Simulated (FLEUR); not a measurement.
# How far to go with the basis cutoff: Gd (P-3m1, 2 atoms in the cell)

```yaml
crystal:
  lattice:
    - [1.82045, -3.15310, 0.00000]
    - [1.82045, 3.15310, 0.00000]
    - [0.00000, 0.00000, 5.79734]
  atoms:
    - { symbol: Gd, position: [0.33333, 0.66667, 0.25862], spin: 7.0 }
    - { symbol: Gd, position: [0.66667, 0.33333, 0.75000], spin: 7.0 }
```
(The spins are starting values, not results.)

Method: PBE, all-electron FLAPW (FLEUR), scalar-relativistic valence.

Base settings: Kmax = 3.8 1/bohr; GmaxXC = 15.2 1/bohr; xcFunctional = pbe; jspins = 2; l_soc = F; mode = hist; fermiSmearingEnergy = 0.00367493 Htr; mesh (inpgen div1-3) = 4 4 2; inpgen gamma flag = true; Gmax = 15.2 1/bohr.

Moved along: Gmax, GmaxXC.

The mesh stays at the base's, so the ladder's end is converged at best in this setting alone.

Only quantities that move along the ladder and can be compared are tabulated.

The magnetic state is not the same in all runs (site moments differ, or a search went on to a lower state), so steps between rows are not convergence errors alone.

The starting cell has typed, rounded lattice constants, without a prior relaxation at this level. Its lattice was rescaled by up to half a per cent. One atom was moved a little off its site on purpose. The magnetic order is the one reached from the typed start; others were not searched systematically. With U or open f shells several self-consistent states can exist. The f electrons are in the valence without U or exact exchange, which can misplace them near the Fermi level. Spin-orbit terms, which matter for f shells, are left out. Values depend on the basis (sphere radii, cutoffs, local orbitals), which need not be converged.

Steps (Kmax): 2.25 1/bohr; 2.4 1/bohr; 2.55 1/bohr; 2.69 1/bohr; 2.82 1/bohr; 2.94 1/bohr; 3.18 1/bohr; 3.4 1/bohr; 3.6 1/bohr; 3.8 1/bohr; 4.16 1/bohr; 4.42 1/bohr; 5.03 1/bohr.

### Question
What is the coarsest Kmax that holds the free energy within 5 meV/atom of the last step, with all finer ones?

### Answer
4.16 1/bohr; the step before is off by 15 meV/atom.

### Question
What is the coarsest Kmax that holds the forces within 0.02 eV/Å of the last step, with all finer ones?

### Answer
2.94 1/bohr; the step before is off by 0.058 eV/Å.

### Question
What is the coarsest Kmax that holds the net moment within 0.02 μB/atom of the last step, with all finer ones?

### Answer
3.6 1/bohr; the step before is off by 0.022 μB/atom.

```tsv
Kmax	free energy less the last step's (meV/atom)	largest difference of a force vector from the last step's (eV/Å)	net moment (μB/atom)
2.25 1/bohr	8836.91	0.059	6.981
2.4 1/bohr	4372.45	0.202	7.281
2.55 1/bohr	2438.86	0.003	7.476
2.69 1/bohr	1336.96	0.084	7.559
2.82 1/bohr	793.79	0.058	7.598
2.94 1/bohr	475.36	0.018	7.611
3.18 1/bohr	183.16	0.011	7.640
3.4 1/bohr	77.72	0.006	7.654
3.6 1/bohr	33.49	0.003	7.663
3.8 1/bohr	14.92	0.002	7.668
4.16 1/bohr	3.45	0.000	7.673
4.42 1/bohr	1.25	0.000	7.675
5.03 1/bohr	0.00	0.000	7.676
```
